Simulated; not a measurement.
Cs2SnI6 (model structure, started from the K2PtCl6 type, Fm-3m, No. 225, 9 atoms in the cell), treated with r²SCAN (plane waves, PAW).

Run with plane-wave cutoff 560 eV, 6×6×6 k mesh, Fermi–Dirac smearing 0.01 eV, scalar-relativistic PAW data made under PBE.

Cell (relaxed at this level):

```
Cs2SnI6
1.0
    0.00000     5.91860     5.91860
    5.91860     0.00000     5.91860
    5.91860     5.91860     0.00000
Cs Sn I
2 1 6
Direct
  0.25000   0.25000   0.25000
  0.75000   0.75000   0.75000
  0.00000   0.00000   0.00000
  0.75628   0.24372   0.24372
  0.24372   0.75628   0.75628
  0.24372   0.75628   0.24372
  0.75628   0.24372   0.75628
  0.24372   0.24372   0.75628
  0.75628   0.75628   0.24372
```

Problem. Give the computed band gap and bulk modulus B0.

Solution. 
* **band gap**: 0.46 eV (on the SCF k mesh)
* **bulk modulus B0**: 10.1 GPa

Note: the bulk modulus is −V dP/dV from two relaxed cells at ±2 % in volume.

Spin–orbit coupling is not included; with these elements it can move the gap by several tenths of an eV or more.

The computed numbers hold no vibrational or temperature effects.

Computing time: about 8 core-minutes (a rough figure).

A model structure was made by putting elements into a prototype or built by hand; here it ended with the formula and space group of a phase in our tables.
